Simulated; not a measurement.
## TiSi, pressure series

Base system: TiSi (space group Pnma, No. 62; a = 6.535 Å, b = 3.647 Å, c = 5.009 Å; a cell from a computed database, its experimental status unchecked).

Cell and atoms are relaxed at each pressure.

The values are results of PBE, scalar-relativistic without spin-orbit coupling, earlier PAW set, not measurements.

```csv
P (GPa),V (Å³/atom)
-2.01,15.138
-1.00,15.028
0.30,14.893
0.70,14.852
1.50,14.773
3.00,14.630
5.00,14.449
7.50,14.238
10.00,14.042
```

A third-order Birch–Murnaghan fit to these points gives V₀ = 14.92 Å³/atom, B₀ = 145 GPa and B₀′ = 4.1. At pressure 10 GPa the volume is 94.1 % of V₀.

Load acts through the strain it causes; cell and atoms are relaxed under it. Whether these cells are dynamically stable was not tested. No other phases were tried under pressure. All final runs are without spin polarisation.
